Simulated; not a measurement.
Consider the reaction energy. Reaction: 1/4 SiH4 (gas) → 1/4 Si (diamond) + H (atom). Negative: the products are lower in energy.

Si (diamond, Fd-3m), 2 atoms in the cell, k-point mesh 10×10×10 on the run's own vectors. Conventional cell: a = b = c = 5.470 Å, α = β = γ = 90.00°.

An isolated H atom (doublet) in a box of 11 × 11 × 12 Å.

An isolated SiH4 molecule (singlet) in a box of 13 × 13 × 14 Å.

All numbers come from an electronic-structure code, plane waves with PAW, its PAW set soft_1, cutoff 420 eV, 500 eV for r2SCAN. The structures are at rest with PBE; other levels are single points on them. HSE06 runs on coarser k-point meshes, mended by the PBE difference between the two meshes. Neutral cells; Fermi-Dirac smearing of at most 0.05 eV in the solids, energies taken to zero width. The lattices are those relaxed with PBE, so at other levels the solids can be strained, which adds to the spread. A dispersion term (D3(BJ), or D4 for r2SCAN) was computed beside these levels and is taken off wherever the name lacks it. Static lattices, no vibrational contributions.

**Question.** What is the computed value (r2SCAN)?

**Answer.** 2.32 eV, for 1/4 SiH4 (gas) → 1/4 Si (diamond) + H (atom).

**Question.** List the value at the remaining levels and say how far they part.

**Answer.** 
```
Method  value (eV)  less r2SCAN
------  ----------  -----------
HSE06         2.27        -0.05
```

The two levels differ by only 0.05 eV per H atom released.
